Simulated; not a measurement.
## Predicting one run from its neighbours: the energy against the vacuum, a (100) slab of ZrB2 (cut from a parent of space group no. 191; 9 atoms in the cell)

```yaml
crystal:
  lattice:
    - [3.18585, 0.00000, 0.00000]
    - [0.00000, 3.54765, 0.00000]
    - [0.00000, 0.00000, 37.35741]
  atoms:
    - { symbol: Zr, position: [0.25000, 0.00000, 0.42615] }
    - { symbol: B, position: [0.75000, 0.50000, 0.40153] }
    - { symbol: B, position: [0.75000, 0.50000, 0.45077] }
    - { symbol: Zr, position: [0.75000, 0.00000, 0.50000] }
    - { symbol: B, position: [0.25000, 0.50000, 0.47538] }
    - { symbol: B, position: [0.25000, 0.50000, 0.52462] }
    - { symbol: Zr, position: [0.25000, 0.00000, 0.57385] }
    - { symbol: B, position: [0.75000, 0.50000, 0.54924] }
    - { symbol: B, position: [0.75000, 0.50000, 0.59847] }
```

Method: PBE (plane waves, PAW).

Base settings: basis.ecutwfc = 30.9 Ry; kpoints.mp_grid.grid = 9 9 1; hamiltonian.xc = pbe; hamiltonian.pseudopotentials = {kind: paw} (the program's default PAW files); scf.occupations.method = fermi_dirac; scf.occupations.width = 0.0073 Ry.

The last step of the ladder, which sets the zero, is vacuum between outermost atoms (Å) = 30.0.

The starting cell has typed, rounded lattice constants, without a prior relaxation at this level. The slab is cut from that crystal, and its faces are unrelaxed. Its lattice was rescaled by up to half a per cent. Spin polarisation is off, though cut faces can carry moments; the slab shows no gap. Forces in the cell shown exceed 1 eV/Å.

The differences are negative here: closer images bind.

An empirical form: the interaction of two facing surfaces decays exponentially with the gap, by the tails of the wave functions or, on ionic faces, by the in-plane pattern of charges: ln|ΔF| = a + b·d. One k-point is taken across the vacuum.

| vacuum (Å) | size of F less the last step's (meV/atom) | ln of it |
|---|---|---|
| 3.0 | 17.05 | 2.836 |
| 4.0 | 4.48 | 1.500 |
| 5.0 | ? | ? |
| 6.0 | 0.54 | -0.616 |
| 7.0 | 0.17 | -1.772 |

Task: Fit the line to the 4 rows given and predict the withheld one.

Result: Means: x̄ = 5.0000, ȳ = 0.48700. Σ(x − x̄)(y − ȳ) = -11.33 and Σ(x − x̄)² = 10.00, so b = -1.133 and a = ȳ − b·x̄ = 6.1520; the decay length is 0.88 Å. The largest residual of the fitted rows is 0.12. At x = 5.0 the line gives 0.487, that is 1.63 meV/atom. The run gave 1.58 meV/atom, a miss of 0.05 meV/atom (3 %). The table is a window of a longer ladder. The rows were chosen because the form fits them, the withheld one included, so this shows the method and is no test of the form.

Left out of this page: 7 runs of the series outside the window shown, repeating another row's setting, or not comparable.

Keys are those of the program.
